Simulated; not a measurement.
TiAl (1 0 1) on polar orthorhombic HfO2 (1 1 0), one O vacancy in the substrate about 2 Å from each interface (film strained to the substrate, started from cuts of the bulks and a machine-learned relaxation; slabs Hf32O62 and Ti20Al20, which can lie off the formulas)

A periodic stack without vacuum, TiAl (1 0 1) on polar orthorhombic HfO2 (1 1 0), one O vacancy in the substrate about 2 Å from each interface (film strained to the substrate, started from cuts of the bulks and a machine-learned relaxation; slabs Hf32O62 and Ti20Al20, which can lie off the formulas): substrate slab Hf32O62, film Ti20Al20, surface cells [[0, 2], [-1, 0]] and [[5, 0], [0, 1]], film strained by +3.0 and +3.8 %, outermost planes O/O and AlTi/AlTi as cut, which need not be the usual terminations and can put a slab off its formula.

The start was prepared with a machine-learned potential, and the result is one local minimum, with the in-plane cell held and forces under 0.04 eV/Å; the film can end far from its bulk form.

Computed with PBE (plane waves to 420 eV, PAW). Spin–orbit coupling is left out; the runs are not spin-polarised; PBE gaps are too small against experiment. Its k-point mesh 2×5×1, Fermi–Dirac width 0.05 eV.

```
Quantity                                                                                   Result
--------------------------------------------------------------------------------  ---------------
interface area                                                                            74.8 Å²
period                                                                                    24.88 Å
heights between the nearest atoms of the two slabs at the two interfaces          1.00 and 1.59 Å
Hf–Ti contacts across the interfaces within 1.22 times the sum of covalent radii  18, mean 3.35 Å
Al–Hf contacts across the interfaces within 1.22 times the sum of covalent radii  12, mean 3.14 Å
O–Ti contacts across the interfaces within 1.22 times the sum of covalent radii    7, mean 2.05 Å
```

```xyz
134
Lattice="14.6583 -0.0015 0.1285 -0.0004 5.1002 0.1044 0.2201 2.2147 24.9356" Properties=species:S:1:pos:R:3 pbc="T T T"
Hf    13.2343     2.0457     1.8915
Hf     6.4403     1.8908     1.7141
Hf     4.2246     4.4631     3.6540
Hf    11.5330     4.5108     3.6233
Hf     0.5272     4.8046     3.6488
Hf     7.7829     4.4228     3.5780
Hf     9.7750     1.8499     1.5475
Hf     2.5928     2.1336     1.8784
O      2.6746     0.7618     3.4651
O     10.2421     0.9883     3.3885
O      2.0245     3.3203     3.7607
O      9.5742     3.6748     4.2134
O     11.3502     3.1182     2.1620
O      3.8046     3.6842     1.9212
O     11.8636     0.6675     1.3128
O      4.3174     1.2171     1.3050
O      6.0579     3.1868     3.3358
O     13.1609     5.9442     3.7946
O      5.8443     5.7454     3.5783
O      0.5341     6.0716     1.8413
O      7.9720     5.7039     1.9895
O     -0.9839     3.4803     3.1594
O      8.2013     3.0939     1.9617
Hf     2.4999     1.9176     5.3413
Hf     9.8034     1.9246     5.2911
Hf     7.6543     4.4253     7.4102
Hf     0.2945     4.4801     7.3981
Hf     3.8948     4.4645     7.3002
Hf    11.1956     4.4712     7.3177
Hf    13.3779     2.0507     5.4006
Hf     6.0757     1.8963     5.2049
O      6.5411     1.1182     7.0526
O     13.8218     1.1428     7.1535
O      5.6684     3.6355     7.8491
O     12.9846     3.6188     7.8824
O     14.5707     3.8058     5.6620
O      7.1606     3.6687     5.5947
O      0.6359     1.2270     4.8757
O      7.9952     1.1271     4.7801
O      2.2132     3.2169     6.9528
O      9.5660     3.1540     7.0256
O      2.0179     5.7420     7.2523
O      9.3188     5.6962     7.3408
O      4.1986     5.7749     5.6714
O     11.4918     5.8818     5.8163
O      4.2795     3.2014     5.3218
O     11.7506     3.3342     5.3758
Hf     5.9715     1.8797     8.9913
Hf    13.2570     1.8771     9.1088
Hf    11.0516     4.4524    11.0999
Hf     3.7707     4.4173    11.0575
Hf     7.3569     4.3692    11.0202
Hf    14.7027     4.3370    11.0501
Hf     2.1947     1.8895     8.8527
Hf     9.5234     1.8574     8.9250
O      9.8096     6.1544    10.8921
O      2.6347     6.1639    10.7127
O      9.1312     3.5495    11.5434
O      1.8977     3.5976    11.4548
O      3.3497     3.6296     9.2132
O     10.6453     3.6120     9.3035
O      4.1942     1.0751     8.4174
O     11.4775     1.0360     8.5631
O      5.7271     3.1052    10.7334
O     13.0426     3.1443    10.7379
O      5.5510     5.6533    11.0287
O     12.7312     5.6805    11.0969
O      7.6001     5.6661     9.4211
O      0.2563     5.6829     9.3137
O      7.8388     3.1315     9.0941
O      0.5201     3.1456     9.0388
Hf     9.2720     1.9560    12.8153
Hf     1.9445     1.8437    12.6785
Hf    14.8195     4.1668    14.7550
Hf     6.9871     4.3381    14.6548
Hf    11.4025     4.2479    14.5379
Hf     3.4969     4.4464    14.5150
Hf     5.5717     1.7126    12.6381
Hf    13.0184     1.7608    12.7250
O     13.1954     5.3725    14.1769
O      5.4981     5.6332    14.4108
O     12.8865     2.9143    14.9990
O      5.2973     3.2774    15.5268
O      7.0822     3.0720    13.0572
O     14.4655     3.2172    12.9477
O      7.6414     5.6814    12.7385
O      0.2903     5.9940    12.1128
O      9.5571     3.1040    14.5787
O      1.9865     3.0218    14.4293
O     10.7783     5.6847    13.1993
O      1.6762     5.5250    14.3814
O      3.6375     5.7359    12.8628
O     11.3845     3.1125    12.6864
O      4.1308     3.2187    12.8221
Ti     4.0581     2.8059    17.1807
Ti     6.7412     2.8268    17.1367
Ti     9.4485     2.8361    16.5587
Ti    12.8947     2.7916    16.9746
Ti     1.1229     2.7796    17.2888
Al     2.5738     5.3008    17.3389
Al     5.3414     5.3942    17.4080
Al     8.2367     5.4161    17.0386
Al    11.2449     5.3805    17.1917
Al    14.3167     5.3362    17.4328
Ti     3.9391     1.1578    19.5950
Ti     6.8714     1.2026    19.3597
Ti     9.7849     1.2437    19.1871
Ti    12.7405     1.0806    19.4253
Ti     1.0474     1.0825    19.5107
Al     2.5114     3.6480    19.5778
Al     5.3427     3.6927    19.4831
Al     8.3809     3.7440    19.2221
Al    11.3089     3.6789    19.2762
Al    14.2156     3.6323    19.5714
Ti     3.9504     4.5280    21.9213
Ti     6.9024     4.6071    21.5896
Ti     9.8286     4.6206    21.4759
Ti    12.7181     4.5043    21.7757
Ti     0.9673     4.4605    21.8520
Al     2.4558     1.9813    21.9632
Al     5.3878     2.0113    21.7474
Al     8.3754     2.0496    21.4901
Al    11.3078     1.9911    21.5866
Al    14.1769     1.9488    21.9586
Ti     4.2216     2.8935    24.4094
Ti     6.9997     2.9526    23.7156
Ti     9.7972     2.9594    23.6031
Ti    12.4519     2.8266    24.3194
Ti     0.9071     2.9702    24.5650
Al     2.3419     5.3551    24.1195
Al     5.6477     5.4561    24.0172
Al     8.3986     5.4705    23.9215
Al    11.1395     5.4242    23.9202
Al    14.0931     5.3475    24.1801
```
